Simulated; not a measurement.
Start from AlAs in the zinc blende structure (space group F-43m, No. 216; a = 5.728 Å). Axes: x, y, z lie along the cube axes.

(Cell as relaxed with PBE.)

Levels (PAW, earlier PAW set): PBE (420 eV, scalar-relativistic without spin-orbit coupling); PBEsol (420 eV, no spin-orbit coupling).

Each level relaxes its own structure.

| base | PBE | PBEsol |
|---|---|---|
| volume per atom | 23.49 Å³ | 22.84 Å³ |
| lattice parameter a | 5.728 Å | 5.674 Å |
| band gap | 1.50 eV | 1.34 eV |

Perturbation: biaxial strain +0.38 %, plane normal [001], relaxed out of plane (Cartesian); in-plane vectors clamped, the third vector and the atoms free.

```json
[
 {"quantity": "electron mass", "PBE": "0.91 mₑ along k, 0.25 mₑ across (at X)", "PBEsol": "[?]"},
 {"quantity": "shift of the gap caused by the change", "PBE": "-0.04 eV", "PBEsol": "[?]"},
 {"quantity": "out-of-plane strain", "PBE": "-0.36 %", "PBEsol": "[?]"},
 {"quantity": "energy relative to the base (free energy F)", "PBE": "+0.2 meV/atom", "PBEsol": "[?]"},
 {"quantity": "smallest direct gap", "PBE": "1.72 eV", "PBEsol": "[?]"}
]
```

**Question.** Given the PBE results, estimate those of PBEsol.

**Answer.** 
- electron mass, PBEsol: 0.84 mₑ along k, 0.24 mₑ across (at X)
- shift of the gap caused by the change, PBEsol: -0.04 eV
- out-of-plane strain, PBEsol: -0.38 %
- energy relative to the base (free energy F), PBEsol: +0.2 meV/atom
- smallest direct gap, PBEsol: 1.86 eV

PBE's smallest direct gap lies 0.133 eV below PBEsol's; the two agree on the shift of the gap caused by the change and energy relative to the base. Neither level is exact; PBEsol is the comparison here, not a measurement.

Effective masses come from finite differences of ±0.01 Å⁻¹. Along k means along the line from Γ to the band edge. Stability against distortions was not tested.
